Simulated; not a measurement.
Base system: a 16-atom supercell of ZnSe in the zinc blende structure (space group F-43m, No. 216; a = 5.733 Å) at its relaxed geometry.

(Cell as relaxed with PBE.)

Levels (PAW): PBE (420 eV, no spin-orbit coupling); r2SCAN (500 eV, scalar-relativistic without spin-orbit coupling).

Each level relaxes its own structure.

Modification: a neutral Li interstitial (started 2.48 Å from the nearest host atom), atoms relaxed at fixed cell, starting from a slightly rattled geometry.

| quantity | PBE | r2SCAN |
|---|---|---|
| pressure | 2.9 GPa | ? |
| final site of the added atom | 4 Se at 2.49 Å (tetrahedral) | ? |
| largest displacement of a host atom from its site in the perfect cell | 0.07 Å | ? |

Question: Predict the r2SCAN column.

Answer: 
- pressure, r2SCAN: 3.2 GPa
- final site of the added atom, r2SCAN: 4 Se at 2.46 Å (tetrahedral)
- largest displacement of a host atom from its site in the perfect cell, r2SCAN: 0.07 Å

PBE's pressure lies 0.35 GPa below r2SCAN's; they disagree on the final site of the added atom; the two agree on the largest displacement of a host atom from its site in the perfect cell. Neither level is exact; r2SCAN is the comparison here, not a measurement.

Other magnetic orders, which the real material may have, were not ruled out. The cell is small, so the values are those of an ordered compound at a high defect concentration; dilute-limit values will differ. A case with no gap was solved on a k-mesh chosen for an insulator, which is coarse for it. Seeded moments were not kept for Li interstitial (started 2.48 Å from the nearest host atom) and Li interstitial (started 2.45 Å from the nearest host atom).
